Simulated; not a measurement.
**CsPbBr3, carrier doping**

Base system: CsPbBr$_{3}$ in the cubic perovskite structure (space group Pm-3m, No. 221; a = 5.872 Å).

Carriers are added at fixed cell with a uniform background; the Fermi–Dirac width is that of 300 K.

All numbers come from PBEsol, scalar-relativistic without spin-orbit coupling.

Notes on the quantities. Fermi level from band edge: Fermi level relative to the doped band's edge (positive inside the band; to 0.05 eV).

```json
[
 {"variant": "undoped", "gap between the host's bands": "1.43 eV", "Fermi level from band edge": "–"},
 {"variant": "electrons 2.0×10^21 cm⁻³", "gap between the host's bands": "1.45 eV", "Fermi level from band edge": "+0.60 eV"},
 {"variant": "electrons 5.0×10^21 cm⁻³", "gap between the host's bands": "1.43 eV", "Fermi level from band edge": "+0.90 eV"},
 {"variant": "electrons 7.0×10^21 cm⁻³", "gap between the host's bands": "1.40 eV", "Fermi level from band edge": "+1.05 eV"},
 {"variant": "holes 2.0×10^21 cm⁻³", "gap between the host's bands": "1.48 eV", "Fermi level from band edge": "+1.10 eV"},
 {"variant": "holes 5.0×10^21 cm⁻³", "gap between the host's bands": "1.58 eV", "Fermi level from band edge": "+1.35 eV"},
 {"variant": "holes 7.0×10^21 cm⁻³", "gap between the host's bands": "1.67 eV", "Fermi level from band edge": "+1.40 eV"}
]
```

Charged cell with a jellium background: band edges are those of the host's band count, energies are not comparable with the neutral cell, and many-body gap narrowing is missing. With Pb present, leaving out spin-orbit coupling can change the band edges. Whether these cells are dynamically stable was not tested. Many cubic perovskites are stable only at high temperature; tilts and polar distortions were not tested. This is not the structure that CsPbBr3 has at room temperature and ambient pressure.
